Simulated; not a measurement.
Take MgSe in the rock salt structure (space group Fm-3m, No. 225; a = 5.473 Å) as the base. Axes: x, y, z lie along the cube axes.

Calculations: r2SCAN (PAW; 500 eV plane waves; without spin-orbit coupling), earlier PAW set.

Before the change:

| Property | Result |
|---|---|
| Band gap | 2.48 eV |

The change: tensile biaxial strain of 4.98 % in the plane normal to [001], as in epitaxy on a mismatched substrate; the out-of-plane cell vector and the atoms relax.

Task: What does the calculation give for the band gap after the change?

Result: The band gap shrinks by 0.39 eV, from 2.48 eV to 2.09 eV.

Task: What happens to the ratio −ε⊥/ε∥?

Result: The ratio −ε⊥/ε∥ amounts to 0.54.

Whether these cells are dynamically stable was not tested.
